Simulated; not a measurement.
# Hf, response to strain

Consider Hf in the hcp (Mg type) structure (space group P6_3/mmc, No. 194; a = 3.198 Å, c = 5.049 Å; relaxed with 0.1 eV smearing).

Strains are applied to the cell and any free atomic positions relax.

Computed with Kohn–Sham DFT with the r2SCAN functional, run with PAW and 500 eV plane waves, without spin-orbit coupling.

Candidates:
(a) isotropic strain +1.50 %
(b) isotropic strain +3.00 %
(c) isotropic strain +1.00 %
(d) isotropic strain +2.50 %
(e) isotropic strain +0.50 %

Notes on the quantities. energy relative to the base: free energy F.

### Question
Roughly how much energy per atom does each expansion cost relative to the relaxed base? List them lowest first.

### Answer
(e) isotropic strain +0.50 % (+1.7 meV/atom), (c) isotropic strain +1.00 % (+6.8 meV/atom), (a) isotropic strain +1.50 % (+15 meV/atom), (d) isotropic strain +2.50 % (+41 meV/atom), (b) isotropic strain +3.00 % (+58 meV/atom)

Whether these cells are dynamically stable was not tested. The final runs are not spin-polarised.
